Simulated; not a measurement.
# PbTe: strain tensor (xx, yy, zz, yz, xz, xy) = (+0.32, −1.41, +1.01, −0.49, +0.94, +0.59) %

Consider PbTe in the rock salt structure (space group Fm-3m, No. 225; a = 6.5694 Å). Axes: x, y, z lie along the cube axes.

Perturbation: strain tensor (xx, yy, zz, yz, xz, xy) = (+0.32, −1.41, +1.01, −0.49, +0.94, +0.59) %, atoms relaxed at fixed cell.

Level of theory: PBE, no spin-orbit coupling, earlier PAW set. Settings: 9×9×9 k-points, 0.05 eV Fermi–Dirac smearing.

The volume per atom falls by 0.04 Å³ (35.44 Å³ → 35.40 Å³) and the space group becomes P-1 (No. 2) (base: Fm-3m (No. 225)). The shortest interatomic distance decreases by 4.62 pm to 323.8 pm and the energy increases by 4.4 meV/atom. The band gap drops by 0.155 eV, from 0.83 eV to 0.68 eV and the gap character amounts to indirect, X → R. The smallest direct gap decreases by 0.06 eV to 0.77 eV and the valley order (the lowest conduction-band minima on the path, energy above the VBM, named in the base's zone) becomes L along [1-1-1] 0.68 eV; L along [11-1] 0.76 eV; L along [1-11] 0.82 eV; L along [111] 0.82 eV (base: L along ⟨111⟩ 0.83 eV; a point along ⟨110⟩, about 0.5 Å⁻¹ from Γ 1.37 eV; a point along ⟨100⟩, about 0.3 Å⁻¹ from Γ 1.81 eV). The stress (xx, yy, zz, yz, xz, xy; compression positive) is (-0.30, 1.52, -0.93, 0.13, -0.26, -0.16) GPa.

With Pb and Te present, leaving out spin-orbit coupling can change the band edges. No phonon test of stability was made. k-point labels follow each cell's own Brillouin zone.
